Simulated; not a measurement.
The density of states at the Fermi level in a series of structures.

Cell A: Be (hcp, P6₃/mmc), 2 atoms in the cell, k-point mesh 30×30×16 on the run's own vectors.
```
CELL_PARAMETERS angstrom
      2.26326     0.00000     0.00000
     -1.13163     1.96004     0.00000
      0.00000     0.00000     3.56534
ATOMIC_POSITIONS crystal
  Be 0.33333 0.66667 0.75000
  Be 0.66667 0.33333 0.25000
```

Cell B: Be (bcc, Im-3m), 1 atom in the cell; this is a structure built by hand that this text hasn't matched to a measured one, k-point mesh 32×32×32 on the run's own vectors.
```
Be
1.0
   -1.25046     1.25046     1.25046
    1.25046    -1.25046     1.25046
    1.25046     1.25046    -1.25046
Be
1
Cartesian
  0.00000   0.00000   0.00000
```

Computed with an electronic-structure code (plane waves, PAW), the program's default PAW set, cutoff 500 eV. The structures are at rest with r2SCAN. Neutral cells; Fermi-Dirac smearing of at most 0.10 eV in the solids, energies taken to zero width. A dispersion term ran beside these levels; it doesn't touch the electrons. Both spins, broadened by a Gaussian of 0.2 eV on the run's mesh.

Task: Give the density of states at the Fermi level (states/eV per atom) at the level r2SCAN, cell by cell.

Result: 
```
system  r2SCAN
------  ------
A         0.05
B         0.13
```

With r2SCAN the value of B exceeds that of A by 0.08 states/eV per atom.

The program is a first-principles code.
